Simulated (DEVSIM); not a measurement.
Device: Pd/ZrO2/SiO2/p-Si capacitor, at 400 K.

Layer 1 from the left is ZrO2, thickness (nm) 4.40. Layer 2 from the left is SiO2, thickness (nm) 0.760. Layer 3 from the left is Si, thickness (nm) 7300, Na (cm⁻³) 6.2e15.

Metal gate on the left, work function 5.2 eV. Fixed charge at the semiconductor interface 1e10 cm⁻² (in units of +e); no interface traps.

Constants are typed, rounded textbook-type inputs, not results; the design itself was drawn at random and stands for no fabricated device. Values at 300 K; Nc and Nv go as T^1.5, mobilities as T to minus their exponent, the gap by Varshni's rule with the affinity fixed.

ZrO2: gap (eV) 5.7, affinity (eV) 2.6, permittivity 25. SiO2: gap (eV) 9, affinity (eV) 0.9, permittivity 3.9. Si: gap (eV) 1.124, affinity (eV) 4.05, permittivity 11.7, Nc (cm⁻³) 2.86e19, Nv (cm⁻³) 3.1e19, Varshni α (eV/K) 0.000473, Varshni β (K) 636.

Simulated with DEVSIM: 1D Poisson equation in equilibrium, Boltzmann statistics, complete ionisation; no quantum confinement or tunnelling. Metal contacts follow the ideal Schottky-Mott rule: no Fermi-level pinning, no interface dipoles.

### Question
What does the simulation give for the minimum of the low-frequency capacitance, the flat-band voltage, the threshold voltage (band bending 2φF)?

### Answer
minimum of the low-frequency capacitance 0.0415 μF/cm²; flat-band voltage 0.36 V; threshold voltage (band bending 2φF) 0.86 V.
